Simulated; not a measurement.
The reference is GeTe (space group R3m, No. 160; a = 4.1622 Å, c = 10.4635 Å (hexagonal axes)).

Perturbation: cell and atoms relaxed at a pressure of 2.1 GPa.

Levels (PAW): PBEsol (420 eV, no spin-orbit coupling); r2SCAN (500 eV, no spin-orbit coupling); HSE06 (420 eV, no spin-orbit coupling).

One geometry, relaxed with PBEsol, under each level:

```json
[
 {"level": "PBEsol", "band gap": "0.32 eV", "lowest conduction level above the VBM at special points": "L 0.32 eV; T 0.36 eV; H₂ 1.06 eV; H₀ 1.06 eV", "pressure": "2.10 GPa"},
 {"level": "r2SCAN", "band gap": "0.27 eV", "lowest conduction level above the VBM at special points": "L 0.31 eV; T 0.27 eV; H₂ 1.08 eV; H₀ 1.08 eV", "pressure": "4.15 GPa"},
 {"level": "HSE06", "band gap": "[?]", "lowest conduction level above the VBM at special points": "[?]", "pressure": "–"}
]
```

Question: Give the withheld HSE06 results.

Answer: 
- HSE06, band gap: 0.48 eV
- HSE06, lowest conduction level above the VBM at special points: L 0.48 eV; T 0.50 eV; H₂ 1.33 eV; Γ 3.84 eV

Single points use the geometry relaxed with PBEsol. Their cutoffs differ, which shifts pressures a little. HSE06 gaps are upper bounds (no full band path). With Te present, leaving out spin-orbit coupling can change the band edges. Load acts through the strain it causes; cell and atoms are relaxed under it. Stability against distortions was not tested. A zero or small gap of GeTe under pressure 2.1 GPa can be the functional's error rather than a property of the material.
